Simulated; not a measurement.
## Migration barriers: interstitial F in K2GeF6 (P-3m1), charge state -1

Defect migration in K2GeF6 (P-3m1): interstitial F, charge state -1. Computed with PBE, PAW (plane waves to 420 eV).

Settings: 72 host sites, the relaxed PBE lattice, the Γ point alone, smearing 0.01 eV, spin-restricted, no image-charge correction. No zero-point or tunnelling terms. The charge state is imposed; whether it is stable for some Fermi level was not computed. Sites that were not tried may lie lower.

Barriers: single points on a 2×2×2 k-point mesh shifted by half a step along c at the bands' geometries.

| Route | Start site over the lowest site run (eV) | Hop (Å) | Forward barrier (eV) | Backward barrier (eV) | Neighbours at the start | Neighbours at the saddle | Saddle order | Forward, on the band's own sampling (eV) |
|---|---|---|---|---|---|---|---|---|
| a concerted move, in which F travels most | 0.27 | 1.43 | 0.14 | 0.20 | 2 F at 2.28; Ge at 1.94; K at 2.48 Å | 2 F at 2.38, F at 2.54, F at 2.89; Ge at 2.48; K at 2.35, 2 K at 2.57 Å | inconclusive, on a symmetry element | 0.14 |

Paths come from nudged elastic bands with a climbing image.  A band can be held on a symmetry element, so unchecked saddle points there may be too high. A further band (a concerted move, in which F travels most, 2.12 Å) gave 0.22 eV forward on its own sampling, 0.50 eV above the lowest site run, but the program raised a doubt about an end point of the band, so it is not taken as a result. A further band (a concerted move, in which F travels most, 2.16 Å) gave 0.100 eV forward on its own sampling, 0.38 eV above the lowest site run, but a shoulder points to a second hump between its images, so it is not taken as a result.

The whole set of runs took very roughly 6 core-hours.
